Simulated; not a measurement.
Start of a relaxation of (ZnTe)8/(CdTe)2 zinc blende (001) superlattice on CdTe:

```yaml
crystal:
  lattice:
    - [4.67978, 0.00000, 0.00000]
    - [0.00000, 4.67978, 0.00000]
    - [0.00000, 0.00000, 30.09113]
  atoms:
    - { symbol: Zn, position: [0.00000, 0.00000, 0.00000] }
    - { symbol: Te, position: [0.50000, 0.00000, 0.04876] }
    - { symbol: Zn, position: [0.50000, 0.50000, 0.09752] }
    - { symbol: Te, position: [0.00000, 0.50000, 0.14627] }
    - { symbol: Zn, position: [0.00000, 0.00000, 0.19503] }
    - { symbol: Te, position: [0.50000, 0.00000, 0.24379] }
    - { symbol: Zn, position: [0.50000, 0.50000, 0.29255] }
    - { symbol: Te, position: [0.00000, 0.50000, 0.34130] }
    - { symbol: Zn, position: [0.00000, 0.00000, 0.39006] }
    - { symbol: Te, position: [0.50000, 0.00000, 0.43882] }
    - { symbol: Zn, position: [0.50000, 0.50000, 0.48758] }
    - { symbol: Te, position: [0.00000, 0.50000, 0.53634] }
    - { symbol: Zn, position: [0.00000, 0.00000, 0.58509] }
    - { symbol: Te, position: [0.50000, 0.00000, 0.63385] }
    - { symbol: Zn, position: [0.50000, 0.50000, 0.68261] }
    - { symbol: Te, position: [0.00000, 0.50000, 0.73137] }
    - { symbol: Cd, position: [0.00000, 0.00000, 0.78634] }
    - { symbol: Te, position: [0.50000, 0.00000, 0.84130] }
    - { symbol: Cd, position: [0.50000, 0.50000, 0.89627] }
    - { symbol: Te, position: [0.00000, 0.50000, 0.95124] }
```

Calculation: PBE (plane waves to 420 eV, PAW). No spin–orbit coupling. Its k-point mesh 5×5×1, Fermi–Dirac width 0.01 eV.

Held fixed: cell quantities a, b, angles; free forces relaxed under 0.02 eV/Å.

Q: What does it relax into, and how much energy is released?

A: The energy falls by 0.068 eV, and the end has space group P-4m2, which the start had and the run cannot lower.

```yaml
crystal:
  lattice:
    - [4.67978, 0.00000, 0.00000]
    - [0.00000, 4.67978, 0.00000]
    - [0.00000, 0.00000, 29.32139]
  atoms:
    - { symbol: Zn, position: [0.00000, 0.00000, 0.00235] }
    - { symbol: Te, position: [0.50000, 0.00000, 0.05095] }
    - { symbol: Zn, position: [0.50000, 0.50000, 0.09941] }
    - { symbol: Te, position: [0.00000, 0.50000, 0.14786] }
    - { symbol: Zn, position: [0.00000, 0.00000, 0.19623] }
    - { symbol: Te, position: [0.50000, 0.00000, 0.24461] }
    - { symbol: Zn, position: [0.50000, 0.50000, 0.29295] }
    - { symbol: Te, position: [0.00000, 0.50000, 0.34130] }
    - { symbol: Zn, position: [0.00000, 0.00000, 0.38966] }
    - { symbol: Te, position: [0.50000, 0.00000, 0.43800] }
    - { symbol: Zn, position: [0.50000, 0.50000, 0.48638] }
    - { symbol: Te, position: [0.00000, 0.50000, 0.53474] }
    - { symbol: Zn, position: [0.00000, 0.00000, 0.58320] }
    - { symbol: Te, position: [0.50000, 0.00000, 0.63166] }
    - { symbol: Zn, position: [0.50000, 0.50000, 0.68026] }
    - { symbol: Te, position: [0.00000, 0.50000, 0.72839] }
    - { symbol: Cd, position: [0.00000, 0.00000, 0.78501] }
    - { symbol: Te, position: [0.50000, 0.00000, 0.84130] }
    - { symbol: Cd, position: [0.50000, 0.50000, 0.89760] }
    - { symbol: Te, position: [0.00000, 0.50000, 0.95421] }
```
